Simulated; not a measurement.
Structures of equal composition on the (100) surface of rock-salt TiN: Al on all Ti sites of the second plane; Al on all Ti sites of the top plane. The slabs share one bottom face, and each structure is named by its start. These are constructed structures in small cells; real faces may alloy, dewet or reconstruct in larger ones, and not all known structures of the face are among them. Slabs of about 10 Å with all that they carry, Fermi-Dirac smearing of 0.1 eV. Bottom of the slabs: a bare face, its two planes held. Relaxed from the named starts with such symmetry as they have, on meshes of like density; energies extrapolated to zero smearing; no spin-orbit coupling, no U. Spin-polarised runs, if any, are marked in brackets, and their order is one that fits the cell; the others ran without spin.

Host crystal: rock-salt TiN, a metal or without a clear band gap (PBE).

Method: r2SCAN, at the PBE geometry (plane waves to 500 eV, PAW).

Question: Rank these by energy per 1x1 cell (lowest first), as r2SCAN, at the PBE geometry gives it.

Answer: Al on all Ti sites of the top plane (0.000 eV), Al on all Ti sites of the second plane (0.256 eV)
